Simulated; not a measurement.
# How the band gap of CsH (Pm-3m, No. 221; start mp-632319; another space group than a measured phase of this formula) moves with the method

No measured value is used here.

```json
[
 {"level (code)": "LDA", "value (eV)": "2.42", "cell (Å³/atom)": "24.08"},
 {"level (code)": "PBEsol", "value (eV)": "2.54", "cell (Å³/atom)": "25.87"},
 {"level (code)": "PBEsol+SOC", "value (eV)": "2.53 (direct)", "cell (Å³/atom)": "25.82"},
 {"level (code)": "r²SCAN", "value (eV)": "3.18", "cell (Å³/atom)": "27.79"},
 {"level (code)": "r²SCAN+SOC", "value (eV)": "?", "cell (Å³/atom)": "25.82"},
 {"level (code)": "r²SCAN-D4", "value (eV)": "3.17", "cell (Å³/atom)": "27.00"},
 {"level (code)": "r²SCAN+rVV10", "value (eV)": "?", "cell (Å³/atom)": "26.61"},
 {"level (code)": "HSE06", "value (eV)": "3.64", "cell (Å³/atom)": "25.82"},
 {"level (code)": "HSE06+SOC", "value (eV)": "3.63 (direct)", "cell (Å³/atom)": "25.82"},
 {"level (code)": "PBE0", "value (eV)": "?", "cell (Å³/atom)": "25.82"},
 {"level (code)": "r²SCAN0", "value (eV)": "4.60", "cell (Å³/atom)": "25.82"}
]
```

Task: Complete the blanks.

Result: 
- r²SCAN+SOC, value (eV): 3.15 (direct)
- r²SCAN+rVV10, value (eV): 3.13
- PBE0, value (eV): 4.32

Computed values are for a static lattice. Spin–orbit coupling is included only where a level's name says +SOC; with heavier elements it mostly lowers gaps and can invert bands.  LDA, PBEsol, r²SCAN, r²SCAN-D4, r²SCAN+rVV10: the gap is read on the k mesh or supercell of the run alone and can be too large. LDA, PBEsol, r²SCAN, r²SCAN-D4, r²SCAN+rVV10: the relaxation could not lower the start's symmetry, so the cell can be a saddle point above a distorted one. Values are at the PBEsol cell; LDA at the level's own relaxed cell; PBEsol at the level's own relaxed cell; r²SCAN at the level's own equilibrium cell; r²SCAN-D4 at the level's own relaxed cell; r²SCAN+rVV10 at the level's own relaxed cell. Cutoffs and k meshes differ between the levels. The program's density-functional and Hartree–Fock values are scalar-relativistic unless marked +SOC, with PAW data made under PBE.

A start named mp-… is a Materials Project structure, which can be a computed phase never made.
